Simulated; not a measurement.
Base system: C in the diamond structure (space group Fd-3m, No. 227; a = 3.5317 Å). Axes: x, y, z lie along the cube axes.

Level of theory: LDA, without spin-orbit coupling.

For the base:

| Property | Result |
|---|---|
| Valence-band top at Γ | 0.00, 0.00, 0.00 eV |
| Valley order | a point along ⟨100⟩, about 1.3 Å⁻¹ from Γ 4.17 eV |
| Shortest interatomic distance | 1.529 Å |

One thing is altered: tensor shear ε_xy = +1.14 % (engineering shear γ = 0.0228); the atoms relax in the strained cell.

**Question.** Predict the new valence-band top at Γ, valley order, shortest interatomic distance and stress.

**Answer.** The valence-band top at Γ (three highest levels, from the VBM) changes from 0.00, 0.00, 0.00 eV to 0.00, -0.06, -0.09 eV; the valley order (the lowest conduction-band minima on the path, energy above the VBM, named in the base's zone) goes from a point along ⟨100⟩, about 1.3 Å⁻¹ from Γ 4.17 eV to a point along [001], about 1.3 Å⁻¹ from Γ 4.06 eV; a point along [100] (and its equivalent along [010]), between about 1.2 and 1.4 Å⁻¹ from Γ 4.16 eV; Γ 5.26 eV; the shortest interatomic distance drops by 0.010 Å, from 1.529 Å to 1.519 Å; the stress (xx, yy, zz, yz, xz, xy; compression positive) is (0.35, 0.35, 0.03, 0.00, 0.00, -13.53) GPa.

The levels and masses belong to the bands next to the band gap. Whether these cells are dynamically stable was not tested.
